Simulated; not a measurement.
Structures of equal composition on the (112) surface of silicon, in a 2x1 cell, for which bonds and pairs are counted: 1 pair of surface atoms bonded, no caps; unpaired: 0 pairs of surface atoms bonded, no caps. The slabs share one bottom face, and each structure is named by its start. These are constructed structures in small cells; real faces may alloy, dewet or reconstruct in larger ones, and not all known structures of the face are among them. Slabs of about 15 Å with all that they carry, Fermi-Dirac smearing of 0.025 eV. Bottom of the slabs: built like the top, H on every dangling bond, free. Relaxed from the named starts with such symmetry as they have, on meshes of like density; energies extrapolated to zero smearing; no spin-orbit coupling, no U. Spin-polarised runs, if any, are marked in brackets, and their order is one that fits the cell; the others ran without spin. Where a second, spin-polarised start was run, the lower counts.

Computed with PBE (plane waves to 420 eV, PAW).

Question: Put the candidates in order of energy per 1x1 cell, lowest first, for PBE.

Answer: 1 pair of surface atoms bonded, no caps (0.000 eV), unpaired: 0 pairs of surface atoms bonded, no caps (0.121 eV (1 Si–Si bonds formed; like top atoms buckled by 0.6 Å) [spin, 2.0 μB per 2x1 cell])
